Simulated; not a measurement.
The parent structure is a 9-atom supercell of HfO₂ in the fluorite structure (space group Fm-3m, No. 225; a = 5.0438 Å) at its relaxed geometry.

Method: PBEsol (plane waves to 420 eV, PAW, spin-orbit coupling left out).

Modification: one Li atom is added in an open site, starting 1.95 Å from the nearest host atom, atoms relaxed at fixed cell, starting from a slightly rattled geometry.

Q: How does this affect the largest displacement of a host atom from its site in the perfect cell and final site of the added atom?

A: The largest displacement of a host atom from its site in the perfect cell is 0.31 Å; the final site of the added atom comes out as 8 O at 2.02–2.28 Å (cubic).

In so small a cell the defect repeats every few ångströms: this is an ordered compound, not a dilute defect. Starting moments died away, wholly or in part, for Li interstitial (started 1.95 Å from the nearest host atom); another magnetic solution may exist. The defect cell is spin-polarised and ends with 0.0 μB. This is not the structure that HfO2 has at room temperature and ambient pressure.

The program is a first-principles code.
